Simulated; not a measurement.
# an ordered model of crystalline InGaZnO4 (ordered Ga and Zn layers): the defect In interstitial

Calculation: PBE, PAW (plane waves to 420 eV). A supercell of 189 sites (3×3×1 repeats of a cell of 21 atoms) was used; the energies come from a 2×2×1 Γ-centred sampling of its zone. Site at the start: void with 3O2Zn nearest. Energies of charged states are corrected for periodic images (point charge plus alignment at distant sites). Dielectric constants: PBE linear response of the host. Host gap at this level: 1.11 eV. Finite-size and sampling errors can reach tenths of an eV here. The semilocal functional narrows the gap, so deep levels can fall outside it. Spin–orbit coupling is left out, which matters for these heavy elements. Each state is the lowest found from its start.

The name describes the start; the neighbours show where the atoms ended.

Charges with a result: +3, +2, +1, 0. Others weren't obtained, and one of them could lie lower, also by skipping a charge.

| charge | moment (μB) | point group | largest move off a lattice site (Å) | neighbours of the last In atom of the defect at the end (Å) | image correction with alignment (eV) |
|---|---|---|---|---|---|
| +3† | not spin-polarised | – | 0.41 | O 2.13, O 2.13, O 2.13, O 2.33, O 2.33, O 2.33 | 1.13 |
| +2* | quenched | C3v | 0.41 | O 2.13, O 2.13, O 2.13, O 2.34, O 2.34, O 2.34 | – |
| +1† | not spin-polarised | – | 0.41 | O 2.14, O 2.14, O 2.14, O 2.35, O 2.36, O 2.36 | 0.30 |
| 0† | quenched | – | 0.40 | O 2.14, O 2.14, O 2.14, O 2.36, O 2.36, O 2.36 | 0.00 |

* At this level the carrier isn't localised at the defect: at charge +2 electrons occupy the conduction band. Such a state is shallow or no state of the defect, and this cell gives it no level.

† Not settled in this cell, so no level is given: charge +3: carriers not clearly localised; charge +1: forces over 0.15 eV/Å on the final mesh, a level filled in part, carriers not clearly localised, level within 0.1 eV of a band edge or past it; charge 0: forces over 0.15 eV/Å on the final mesh, a level filled in part, carriers not clearly localised, level within 0.1 eV of a band edge or past it.

Point groups are those of the whole cell at tolerances of 0.03 and 0.1 Å ("near" where only the looser one holds); none is given for unsettled states.

Starting moments that weren't kept: charge +2 began with 1 μB and ended with 0.0; charge 0 began with 1 μB and ended with 0.0.

Not the lowest form: the same atoms on another site or from another start ended lower, by 1.42 eV at charge +3.

Flagged in the runs: a doubtful potential alignment, a host whose relaxation on this sampling wasn't shown to rest, a strain field that reaches the edge of the cell, host ions not shown at rest.
